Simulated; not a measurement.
Take MnO in the rock salt structure (space group Fm-3m, No. 225; a = 4.477 Å; ferromagnetic) as the base.

Calculations: PBEsol+U (U_eff on d states: Mn 3.90 eV) (PAW, scalar-relativistic without spin-orbit coupling).

Base values:

| Item | Result |
|---|---|
| Band gap | zero |
| Magnetic state | ferromagnetic |
| Space group | Fm-3m (No. 225) |
| Volume per atom | 11.22 Å³ |

Perturbation: the moments start antiparallel in the pattern ↑↓ in a 4-atom cell (cell doubled with q = (0, 0, 1/2) in the reciprocal basis of the base), and the cell is relaxed again.

Starting cell:

```xyz
4
Lattice="-2.2385 2.2385 0.0000 -2.2385 0.0000 -2.2385 -4.4770 -2.2385 2.2385" Properties=species:S:1:pos:R:3 pbc="T T T"
O      0.0000     0.0000     0.0000
O     -4.4770     0.0000     0.0000
Mn    -6.7155     0.0000     0.0000
Mn    -2.2385     0.0000     0.0000
```

Signs of the starting moments, in the order of the atoms: 0 0 + −.

What happens to the band gap, magnetic state, space group, volume per atom and gap character?

The band gap goes from zero to 1.60 eV; the magnetic state goes from ferromagnetic to antiferromagnetic (moments cancel); the space group (of the atoms, moments ignored) becomes R-3m (No. 166) (base: Fm-3m (No. 225)); the volume per atom shrinks by 0.193 Å³ (11.22 Å³ → 11.02 Å³); the gap character (in this cell's own zone, which can be folded) is indirect, T → Γ.

Other magnetic orders, which the real material may have, were not ruled out. No phonon test of stability was made. In its common phase, real MnO is an antiferromagnetic insulator at low temperature. The U values are a database's picks, fitted on other projectors than the ortho-atomic ones used here. Labels are those of the standard path for the cell's own space group.
